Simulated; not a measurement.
## Point defects in C

Start from an 8-atom supercell of C in the diamond structure (space group Fd-3m, No. 227; a = 3.572 Å) at its relaxed geometry.

One neutral defect a cell, atoms relaxed at fixed cell.

Method: PBE, scalar-relativistic without spin-orbit coupling, earlier PAW set.

```tsv
variant	pressure	largest displacement of a host atom from its site in the perfect cell
perfect supercell	0.0 GPa	–
C interstitial (started 1.46 Å from the nearest host atom)	110.7 GPa	0.64 Å
Pb on a C site	[?]	[?]
C vacancy	-0.2 GPa	0.10 Å
Li interstitial (started 1.46 Å from the nearest host atom)	61.0 GPa	0.07 Å
Mo on a C site	155.9 GPa	0.23 Å
```

Q: Some entries are withheld; estimate them.

A: 
- Pb on a C site, pressure: 224.0 GPa
- Pb on a C site, largest displacement of a host atom from its site in the perfect cell: 0.26 Å

Other magnetic orders, which the real material may have, were not ruled out. In so small a cell the defect repeats every few ångströms: this is an ordered compound, not a dilute defect. A case with no gap was solved on a k-mesh chosen for an insulator, which is coarse for it. Starting moments died away, wholly or in part, for C interstitial (started 1.46 Å from the nearest host atom), Pb on a C site, C vacancy and Li interstitial (started 1.46 Å from the nearest host atom) and more; another magnetic solution may exist.
